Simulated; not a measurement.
The parent structure is Li₂S in the anti-fluorite structure (space group Fm-3m, No. 225).

```xyz
3
Lattice="0.0000 2.8275 2.8275 2.8275 0.0000 2.8275 2.8275 2.8275 0.0000" Properties=species:S:1:pos:R:3 pbc="T T T"
Li     1.4137     1.4137     1.4137
Li     4.2412     4.2412     4.2412
S      0.0000     0.0000     0.0000
```

Cartesian axes are those of the cell as printed.

The values are results of PBEsol, without spin-orbit coupling, not measurements.

For the base:

| Quantity | Result |
|---|---|
| Valence-band top at Γ | 0.00, 0.00, 0.00 eV |

The change: the cell is compressed by 2.00 % along z with no lateral relaxation; the atoms relax in the strained cell.

Problem. What does the calculation give for the valence-band top at Γ after the change?

Solution. The valence-band top at Γ (three highest levels, from the VBM) changes from 0.00, 0.00, 0.00 eV to 0.00, -0.07, -0.07 eV.

Problem. What does the calculation give for the stress after the change?

Solution. The stress (xx, yy, zz, yz, xz, xy; compression positive) amounts to (0.44, 0.44, 1.77, 0.00, 0.00, 0.00) GPa.

The levels and masses belong to the bands next to the band gap. No phonon test of stability was made.
